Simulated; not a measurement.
Start of a relaxation of (Sr,Ba)TiO3 alloy cell Ba3SrTi4O12 (perovskite start), prepared with a machine-learned potential:

```
CELL_PARAMETERS angstrom
      8.10997     8.10668    -0.00461
     -8.08080     8.07752    -0.00004
     -0.00228    -0.00232     8.05158
ATOMIC_POSITIONS crystal
  Sr 0.98896 0.49963 0.00410
  Ba 0.99405 0.49912 0.50240
  Ba 0.24446 0.74986 0.00159
  Ba 0.24449 0.74982 0.50111
  Ba 0.99434 0.00167 0.00216
  Ba 0.99405 0.00179 0.50267
  Ba 0.24424 0.25077 0.00318
  Sr 0.23875 0.25082 0.50591
  Ba 0.49555 0.49921 0.99930
  Ba 0.49504 0.49911 0.49929
  Ba 0.74529 0.74989 0.99892
  Ba 0.74533 0.75003 0.49889
  Ba 0.49525 0.00129 0.99922
  Ba 0.49534 0.00134 0.49960
  Sr 0.73978 0.25091 0.00008
  Sr 0.74011 0.25027 0.50018
  Ti 0.23761 0.49771 0.25601
  Ti 0.23763 0.49823 0.75649
  Ti 0.48966 0.75008 0.24519
  Ti 0.48963 0.74990 0.74517
  Ti 0.23948 0.00307 0.25802
  Ti 0.23916 0.00250 0.75512
  Ti 0.49009 0.25058 0.25648
  Ti 0.48993 0.25056 0.75321
  Ti 0.74136 0.49632 0.24312
  Ti 0.74100 0.49652 0.74468
  Ti 0.98976 0.74878 0.25528
  Ti 0.98980 0.74816 0.75783
  Ti 0.73982 0.00440 0.24413
  Ti 0.73991 0.00447 0.74449
  Ti 0.98778 0.25185 0.25806
  Ti 0.98763 0.25260 0.75932
  O  0.25227 0.49747 0.99505
  O  0.25244 0.49581 0.49525
  O  0.50514 0.75007 0.00251
  O  0.50580 0.74969 0.50264
  O  0.25400 0.00321 0.99456
  O  0.25426 0.00464 0.49573
  O  0.50690 0.25034 0.99536
  O  0.50946 0.25084 0.49611
  O  0.75831 0.49401 0.00279
  O  0.75477 0.49405 0.50303
  O  0.00528 0.74676 0.99642
  O  0.00401 0.74814 0.49535
  O  0.75436 0.00694 0.00291
  O  0.75458 0.00653 0.50296
  O  0.00206 0.25406 0.99675
  O  0.00417 0.25222 0.49634
  O  0.12970 0.37623 0.24871
  O  0.13030 0.37550 0.74664
  O  0.38184 0.62761 0.24942
  O  0.38139 0.62738 0.74894
  O  0.13238 0.87917 0.24892
  O  0.13207 0.87883 0.74796
  O  0.38129 0.12843 0.25125
  O  0.38091 0.12889 0.74425
  O  0.63458 0.37242 0.24790
  O  0.63447 0.37258 0.75042
  O  0.88352 0.62447 0.24541
  O  0.88302 0.62446 0.75418
  O  0.63271 0.88016 0.25050
  O  0.63268 0.88021 0.75066
  O  0.87880 0.13048 0.25071
  O  0.87878 0.13070 0.75081
  O  0.13042 0.62060 0.24599
  O  0.13006 0.62085 0.74990
  O  0.38225 0.87293 0.24991
  O  0.38223 0.87269 0.74860
  O  0.13178 0.12597 0.25220
  O  0.13188 0.12585 0.74473
  O  0.38062 0.37189 0.25085
  O  0.38021 0.37158 0.74466
  O  0.63317 0.62015 0.24945
  O  0.63273 0.62023 0.75152
  O  0.88239 0.87210 0.24879
  O  0.88255 0.87181 0.75090
  O  0.63351 0.12751 0.24926
  O  0.63349 0.12740 0.74882
  O  0.88073 0.37420 0.24755
  O  0.88051 0.37451 0.75371
```

The numbers are results of PBE (plane waves to 420 eV, PAW), not measurements. Scalar-relativistic, without spin–orbit coupling; the runs are not spin-polarised. Its k-point mesh 2×2×3, Fermi–Dirac width 0.01 eV.

Held fixed: nothing of the cell; free forces relaxed under 0.03 eV/Å.

Q: What does it relax into, and how much energy is released?

A: The energy falls by 0.146 eV, and the end has space group P1.

```
CELL_PARAMETERS angstrom
      8.08799     8.08744    -0.03954
     -8.04274     8.04219    -0.00001
     -0.01963    -0.01964     8.06417
ATOMIC_POSITIONS crystal
  Sr 0.99116 0.50018 0.00871
  Ba 0.99574 0.49989 0.50391
  Ba 0.24628 0.75015 0.00387
  Ba 0.24603 0.74991 0.50325
  Ba 0.99601 0.00113 0.00377
  Ba 0.99557 0.00100 0.50399
  Ba 0.24567 0.25047 0.00392
  Sr 0.24011 0.25043 0.50823
  Ba 0.49667 0.49957 0.00375
  Ba 0.49666 0.49986 0.50407
  Ba 0.74640 0.75016 0.00394
  Ba 0.74654 0.75010 0.50412
  Ba 0.49656 0.00092 0.00369
  Ba 0.49697 0.00062 0.50382
  Sr 0.74145 0.25039 0.00903
  Sr 0.74145 0.24992 0.50958
  Ti 0.23802 0.49790 0.26020
  Ti 0.23785 0.49854 0.76054
  Ti 0.48973 0.75011 0.26007
  Ti 0.48969 0.75012 0.76004
  Ti 0.23954 0.00271 0.26214
  Ti 0.23930 0.00198 0.75894
  Ti 0.49009 0.25034 0.26238
  Ti 0.48987 0.25041 0.75885
  Ti 0.74086 0.49650 0.26002
  Ti 0.74147 0.49679 0.76214
  Ti 0.98977 0.74918 0.25917
  Ti 0.98988 0.74836 0.76212
  Ti 0.74001 0.00392 0.26053
  Ti 0.74018 0.00387 0.76092
  Ti 0.98787 0.25186 0.25987
  Ti 0.98751 0.25237 0.76107
  O  0.25200 0.49789 0.99197
  O  0.25242 0.49683 0.49194
  O  0.50444 0.75026 0.99248
  O  0.50497 0.74980 0.49258
  O  0.25347 0.00269 0.99145
  O  0.25386 0.00350 0.49316
  O  0.50640 0.25011 0.99136
  O  0.50861 0.25089 0.49307
  O  0.75712 0.49521 0.99307
  O  0.75469 0.49486 0.49175
  O  0.00481 0.74773 0.99325
  O  0.00320 0.74866 0.49164
  O  0.75379 0.00578 0.99260
  O  0.75427 0.00544 0.49232
  O  0.00254 0.25328 0.99171
  O  0.00307 0.25206 0.49135
  O  0.12942 0.37634 0.24630
  O  0.13053 0.37540 0.74317
  O  0.38115 0.62748 0.24679
  O  0.38097 0.62738 0.74674
  O  0.13169 0.87851 0.24725
  O  0.13139 0.87817 0.74628
  O  0.38092 0.12800 0.24950
  O  0.38026 0.12874 0.74269
  O  0.63353 0.37306 0.24449
  O  0.63378 0.37346 0.74681
  O  0.88287 0.62505 0.24192
  O  0.88232 0.62497 0.75093
  O  0.63186 0.87954 0.24704
  O  0.63201 0.87942 0.74687
  O  0.87843 0.13027 0.24442
  O  0.87852 0.13000 0.74513
  O  0.12991 0.62105 0.24392
  O  0.13003 0.62171 0.74765
  O  0.38162 0.87318 0.24739
  O  0.38155 0.87304 0.74613
  O  0.13109 0.12535 0.24990
  O  0.13150 0.12542 0.74209
  O  0.38062 0.37228 0.24862
  O  0.37992 0.37200 0.74343
  O  0.63215 0.62080 0.24626
  O  0.63229 0.62085 0.74786
  O  0.88154 0.87292 0.24574
  O  0.88169 0.87249 0.74824
  O  0.63258 0.12688 0.24574
  O  0.63269 0.12668 0.74517
  O  0.88071 0.37458 0.24020
  O  0.87995 0.37420 0.74739
```
